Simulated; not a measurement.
Consider this model of liquid or glassy (it is in mid-quench) tellurium (Te₈₄). The frame is taken from the quench, at a set temperature of 652 K (mean kinetic temperature of the ramp that ends there 708 K), run with the CHGNet potential and a short-range wall. The volume is set by the preparation, not predicted. It is a model cell: composition and starting density were chosen by hand, and all elements were melted together. Levels lie close to the Fermi energy in this frame, and no moments were tried. The stretch lasted under a few ps.

```
Te
1.0
   14.61877     0.00000     0.00000
    0.00000    14.61877     0.00000
    0.00000     0.00000    14.61877
Te
84
Direct
  0.47500   0.02461   0.54663
  0.26843   0.97590   0.90312
  0.41512   0.75378   0.91564
  0.99084   0.46610   0.53054
  0.60878   0.87657   0.19741
  0.76511   0.27556   0.77124
  0.73140   0.15690   0.55306
  0.94850   0.63618   0.83539
  0.46415   0.17031   0.17077
  0.05884   0.41285   0.89708
  0.66503   0.90340   0.99596
  0.21413   0.10162   0.19561
  0.75725   0.25816   0.31521
  0.85084   0.51437   0.21206
  0.30638   0.52423   0.94082
  0.21582   0.76054   0.37570
  0.28804   0.79023   0.08327
  0.68559   0.31974   0.14739
  0.39893   0.41144   0.36425
  0.95362   0.70514   0.61404
  0.38529   0.18723   0.59699
  0.95447   0.99643   0.60495
  0.15140   0.82215   0.82773
  0.76324   0.17553   0.95891
  0.57755   0.72100   0.00169
  0.76864   0.41991   0.89846
  0.05200   0.92763   0.44804
  0.01943   0.44904   0.11186
  0.51789   0.12711   0.34950
  0.45013   0.49317   0.19020
  0.68278   0.03452   0.83308
  0.56243   0.46837   0.80361
  0.54574   0.34451   0.98520
  0.69834   0.58613   0.62871
  0.13556   0.69446   0.67349
  0.30648   0.57620   0.76363
  0.87496   0.02310   0.19242
  0.22693   0.26751   0.09746
  0.78937   0.76090   0.45657
  0.30199   0.62793   0.47987
  0.97425   0.69764   0.00970
  0.43277   0.36957   0.56166
  0.37673   0.95766   0.14508
  0.26179   0.45997   0.22914
  0.61734   0.47292   0.37733
  0.65401   0.10733   0.09519
  0.88276   0.31517   0.44246
  0.25728   0.24993   0.37501
  0.65742   0.62854   0.81751
  0.11321   0.89822   0.00927
  0.12836   0.57826   0.44435
  0.43894   0.63719   0.33593
  0.15697   0.63601   0.22799
  0.13032   0.39739   0.63436
  0.96269   0.67841   0.24368
  0.58492   0.82635   0.40411
  0.42168   0.84289   0.62936
  0.78749   0.79793   0.22614
  0.20860   0.35364   0.79956
  0.79781   0.00778   0.45749
  0.35673   0.29242   0.96533
  0.99187   0.88166   0.25522
  0.58766   0.27592   0.63166
  0.45285   0.10947   0.82721
  0.17136   0.65859   0.01479
  0.92587   0.30295   0.97649
  0.19309   0.99952   0.66871
  0.86251   0.09103   0.78742
  0.84706   0.96627   0.95054
  0.49441   0.92828   0.78241
  0.61615   0.57438   0.19995
  0.23626   0.94728   0.49382
  0.45432   0.92187   0.33225
  0.99628   0.30853   0.25934
  0.48258   0.62996   0.69812
  0.67546   0.91716   0.58710
  0.91045   0.45208   0.74718
  0.76902   0.79123   0.69651
  0.78001   0.56506   0.45743
  0.09923   0.18702   0.76483
  0.75071   0.55918   0.04236
  0.09838   0.15139   0.35433
  0.01694   0.07923   0.06861
  0.08605   0.20577   0.57965
```

Level of theory: PBE, scalar-relativistic without spin-orbit coupling, PAW (unnamed code default set, large-core Te) (plane waves to 420 eV). Sampling: the zone centre alone; Fermi-Dirac width 0.1 eV; no spin polarisation. One k-point is coarse where levels lie close to the Fermi energy, as here: forces can move by some tenths of an eV/Å on a denser mesh.

Task: What static pressure (without the ions' kinetic part) does the frame have on this sampling and cutoff?

Result: 2.33 GPa

Task: Give the DFT forces beside those of the CHGNet potential, and the mean absolute difference of the components.

Result: 
```
atom     Fx     Fy     Fz  Fx CHGNet  Fy CHGNet  Fz CHGNet
----  -----  -----  -----  ---------  ---------  ---------
Te1   -0.17  -0.17  -0.20      -0.08       0.07      -0.02
Te2   -0.13   0.34  -0.06      -0.22      -0.10      -0.08
Te3   -0.17   0.03   0.31      -0.09       0.00       0.07
Te4   -1.22   0.70  -0.77      -0.56       0.06      -0.29
Te5    0.51  -0.17  -0.31       0.33      -0.12       0.04
Te6   -0.13  -0.10  -1.40       0.00      -0.01      -0.36
Te7   -0.17   1.04   0.02      -0.09       0.11      -0.03
Te8   -0.18   0.23  -0.67      -0.10      -0.11      -0.18
Te9    0.36  -0.30   0.54       0.30      -0.23       0.43
Te10   0.22   0.88   0.63      -0.22       0.40       0.25
Te11  -0.33   0.01   0.65       0.02      -0.13       0.01
Te12   0.20  -0.62  -0.04       0.03      -0.05      -0.05
Te13  -0.97  -0.73  -0.32      -0.14       0.03      -0.14
Te14   0.04  -0.54  -0.06       0.22      -0.07      -0.26
Te15   0.40  -0.17   0.48       0.08       0.03       0.44
Te16   0.05   1.00  -0.22      -0.08       0.31      -0.24
Te17   0.81   0.42   0.44       0.54       0.37       0.18
Te18   0.24  -0.14  -0.16      -0.16      -0.14       0.03
Te19   0.29  -0.76   1.16      -0.07      -0.44       0.38
Te20   0.00   0.10   0.11       0.02       0.16       0.27
Te21  -0.45  -0.13   0.03      -0.06       0.00       0.13
Te22   0.17   0.32   0.22       0.08      -0.05      -0.26
Te23   0.02   0.02  -0.34       0.12       0.22      -0.17
Te24  -0.05   0.43  -0.13       0.08       0.18       0.12
Te25  -0.43  -0.49   0.13      -0.11       0.06       0.01
Te26  -0.21   0.57  -0.03       0.14       0.21       0.10
Te27  -0.35  -0.21  -0.42      -0.40       0.02       0.20
Te28   0.08   0.05  -0.02      -0.26      -0.31       0.33
Te29  -0.12   0.21  -0.72      -0.16       0.00      -0.31
Te30  -0.59  -0.07  -1.89      -0.42      -0.19      -0.58
Te31  -0.91  -0.01  -0.80      -0.24      -0.03      -0.17
Te32  -0.23  -0.82   0.12      -0.41      -0.32       0.11
Te33   0.20   0.34  -0.11      -0.10      -0.01       0.05
Te34  -0.31  -0.44   0.34       0.04       0.02      -0.03
Te35   0.04  -0.08  -0.25      -0.22       0.20       0.06
Te36  -0.40  -0.13  -0.76       0.01       0.20      -0.40
Te37   0.29   0.29  -0.42       0.45       0.04      -0.23
Te38  -0.56   0.32   0.35      -0.16      -0.05       0.14
Te39   0.33  -0.02  -0.71       0.05      -0.18      -0.08
Te40   2.05   0.19   1.00       1.04      -0.02       0.52
Te41  -0.50   0.02   0.44      -0.07       0.01      -0.05
Te42  -0.33   0.65  -0.07       0.09      -0.02       0.13
Te43  -0.01   0.50  -0.18      -0.02       0.08      -0.04
Te44  -1.38  -0.63  -0.07      -0.37      -0.10      -0.03
Te45   0.42  -0.10   0.41       0.24       0.18       0.03
Te46  -0.55  -0.23   1.16      -0.45       0.07       0.45
Te47   0.48  -0.14   0.26       0.09       0.00      -0.10
Te48   0.78   0.21   0.35       0.01      -0.01       0.00
Te49   0.79   0.57   0.99       0.20       0.45       0.07
Te50  -0.08   0.54   0.39       0.03       0.48      -0.15
Te51  -2.01  -0.63  -0.33      -0.72      -0.22      -0.18
Te52   0.39   0.47  -0.30       0.07       0.09      -0.02
Te53   0.09  -0.06  -0.40       0.05      -0.08       0.02
Te54   0.51   0.27  -1.17       0.29      -0.05      -0.42
Te55  -0.51   0.18   0.16      -0.23       0.08       0.02
Te56   1.32  -1.35   0.94       1.42      -1.14       0.73
Te57  -0.22  -0.34  -0.50      -0.10       0.10      -0.09
Te58  -0.11  -0.13   0.05      -0.03       0.10      -0.03
Te59   1.15  -0.80   0.84       0.76      -0.48       0.17
Te60   0.77  -0.73  -0.24       0.09       0.13       0.12
Te61   0.44  -0.23  -0.67       0.45      -0.08      -0.10
Te62   0.34   0.02   0.03      -0.17       0.15      -0.06
Te63   0.48   0.10   0.91       0.00       0.00      -0.12
Te64  -0.03  -0.32   0.23      -0.14      -0.31      -0.02
Te65  -0.66  -1.20  -0.43      -0.18      -0.48      -0.26
Te66  -0.30  -0.51   0.75       0.05      -0.19       0.34
Te67  -0.22   0.19   0.53      -0.02       0.06       0.13
Te68   1.10  -0.18  -0.49       0.34      -0.19      -0.30
Te69   1.11  -0.43   0.18       0.19      -0.24       0.03
Te70   0.18   0.16   0.56      -0.20       0.20       0.16
Te71   1.33   0.68   0.65       0.70       0.28       0.25
Te72   0.46   0.05  -0.10       0.10       0.08       0.12
Te73  -2.28   1.53  -0.33      -1.50       1.12      -0.83
Te74   0.10   0.14   0.31      -0.03       0.10      -0.02
Te75  -0.38   0.26  -0.18      -0.10       0.01       0.00
Te76  -0.19  -0.11   0.67       0.20      -0.13       0.12
Te77  -0.34   0.03  -0.09       0.00       0.22       0.06
Te78   0.14   0.29   0.00       0.14      -0.04      -0.17
Te79   0.43  -0.19  -1.12      -0.25       0.05      -0.22
Te80   0.02  -0.76   0.74       0.05      -0.24       0.09
Te81   0.35   0.66  -0.06       0.12      -0.01       0.25
Te82  -0.90  -0.15  -0.09      -0.05       0.21      -0.21
Te83  -0.39   0.00  -0.10      -0.24      -0.29       0.19
Te84  -0.03   0.27  -0.36      -0.03      -0.08      -0.02
```
(forces in eV/Å)
Mean absolute difference 0.322 eV/Å against an r.m.s. DFT component of 0.57 eV/Å.
